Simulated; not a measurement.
# A computed series for Mg2Si: pressure series

Take Mg2Si (space group P4/nmm, No. 129; a = 4.141 Å, c = 6.907 Å; a cell from a computed database, not the cubic antifluorite structure that Mg2Si has at ambient conditions) as the base.

Cell and atoms are relaxed at each pressure.

Calculations: PBEsol, PAW, 420 eV (no SOC).

```
P (GPa)  V (Å³/atom)
-------  -----------
-2.00         20.537
-1.00         20.119
0.30          19.635
0.70          19.497
1.49          19.238
2.99          18.792
5.00          18.265
7.50          17.695
10.00         17.198
```

A third-order Birch–Murnaghan fit to these points gives V₀ = 19.74 Å³/atom, B₀ = 55 GPa and B₀′ = 4.0. At pressure 10 GPa the volume is 87.1 % of V₀.

Load acts through the strain it causes; cell and atoms are relaxed under it. Whether these cells are dynamically stable was not tested. Competing phases, antifluorite among them, were not compared. All final runs are without spin polarisation.
